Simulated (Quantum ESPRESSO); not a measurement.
# Several settings converged on a (001) slab of TaAs2 (cut from a parent of space group no. 12; 6 atoms in the cell)

```yaml
crystal:
  lattice:
    - [5.01106, 0.00000, 0.00000]
    - [-1.17870, 3.22858, 0.00000]
    - [0.00000, 0.00000, 19.36269]
  atoms:
    - { symbol: As, position: [0.60200, 0.30100, 0.50978] }
    - { symbol: As, position: [0.08906, 0.04453, 0.49022] }
    - { symbol: As, position: [0.20823, 0.60412, 0.63848] }
    - { symbol: As, position: [0.48283, 0.74141, 0.36152] }
    - { symbol: Ta, position: [0.77920, 0.88960, 0.60677] }
    - { symbol: Ta, position: [0.91186, 0.45593, 0.39323] }
```

Base method: PBEsol, PSlibrary PAW (PBE) pseudopotentials (plane waves; Quantum ESPRESSO).

Base settings: ecutwfc = 50 Ry; ecutrho = 300 Ry; occupations = smearing; smearing = fd; degauss = 0.0073499 Ry; input_dft = pbesol; mixing_mode = local-TF; potentials = {As: As.pbe-n-kjpaw_psl.1.0.0.UPF, Ta: Ta.pbe-spn-kjpaw_psl.1.0.0.UPF}; K_POINTS = automatic 3 3 1 0 0 0; conv_thr = 1e-11 Ry.

The count of work is k-points × plane waves × bands × iterations; it is no time. Core times come from one kind of shared machine, to one figure; runs under 30 s give none.

**The vacuum**

The mesh stays at the base's, so the ladder's end is converged at best in this setting alone.

Only quantities that move along the ladder and can be compared are tabulated.

```tsv
vacuum between outermost atoms (Å)	free energy less the last step's (meV/atom)	largest difference of a force vector from the last step's (eV/Å)	count of work / last	core time / last (rough)
3.0	-126.08	0.842	0.27	0.3
5.0	-7.63	0.046	0.39	0.5
14.0	0.01	0.000	0.90	1
17.0	0.00	0.000	1.0	1
```

Smallest vacuum between outermost atoms (Å) that holds the free energy within 2 meV/atom of the last step, with all finer ones: 14.0; the step before is off by 7.6 meV/atom.

Smallest vacuum between outermost atoms (Å) that holds the forces within 0.01 eV/Å of the last step, with all finer ones: 14.0; the step before is off by 0.046 eV/Å.

**The plane-wave cutoff**

Moved along: ecutrho.

The mesh stays at the base's, so the ladder's end is converged at best in this setting alone.

Only quantities that move along the ladder and can be compared are tabulated.

| ecutwfc | free energy less the last step's (meV/atom) | largest difference of a force vector from the last step's (eV/Å) | count of work / last | core time / last (rough) |
|---|---|---|---|---|
| 25 Ry | 671.72 | 0.033 | 0.37 | 0.4 |
| 35 Ry | 61.30 | 0.001 | 0.52 | 0.5 |
| 42 Ry | 8.67 | 0.001 | 0.65 | 0.6 |
| 50 Ry | 0.00 | 0.000 | 1.0 | 1 |

Coarsest ecutwfc that holds the forces within 0.01 eV/Å of the last step, with all finer ones: 35 Ry; the step before is off by 0.033 eV/Å.

Coarsest ecutwfc that holds the free energy within 5 meV/atom: not settled: the last two steps still differ by 8.7 meV/atom, over half the tolerance, so the ladder does not show it.

On the base run: the starting cell comes from a database of computed structures (which also holds hypothetical and non-ambient phases and stackings), without a prior relaxation at this level. The slab is cut from that crystal, and its faces are unrelaxed. Its lattice was rescaled by up to half a per cent. Spin polarisation is off. Without a gap this mesh is coarse (it stands for a supercell whose shortest in-plane vector is 10 Å).
